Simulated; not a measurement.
## Defect calculation: Sc on the Zr site in metastable polar orthorhombic ZrO2

These are PBE, PAW (plane waves to 420 eV) values and carry that method's errors. A supercell of 96 sites (2×2×2 repeats of a cell of 12 atoms) was used; the energies come from a 2×2×2 shifted sampling of its zone. Site at the start: the Zr site. Energies of charged states are corrected for periodic images (point charge plus alignment at distant sites). Dielectric constants: PBE linear response of the host. These values are not converged in cell size to better than tenths of an eV.  Spin–orbit coupling is left out. Each state is the lowest found from its start.

Charges with a result: +1, 0, −1. Others weren't obtained, and one of them could lie lower, also by skipping a charge.

```
charge         moment (μB)  point group  largest move off a lattice site (Å)  image correction with alignment (eV)
------  ------------------  -----------  -----------------------------------  ------------------------------------
+1†     not spin-polarised            –                                 0.05                                 -0.10
0*                     1.0           C1                                 0.05                                     –
−1      not spin-polarised           C1                                 0.06                                  0.14
```

* At this level the carrier isn't localised at the defect: at charge 0 holes occupy the valence band. PBE tends to spread holes in oxides too widely, so this doesn't rule out a hole trapped on oxygen near the Sc, which a hybrid functional might find. This cell gives the state no level.

† Not settled in this cell, so no level is given: charge +1: a level filled in part, carriers not clearly localised, level within 0.1 eV of a band edge or past it. Only a start without a moment was tried at this charge, so a spin-polarised state could lie lower, and the image correction presumes a localised charge, which isn't shown here.

Point groups are those of the whole cell at tolerances of 0.03 and 0.1 Å ("near" where only the looser one holds); none is given for unsettled states.

Flagged in the runs: a host whose relaxation on this sampling wasn't shown to rest.

All states together cost roughly 2.9 core-hours.
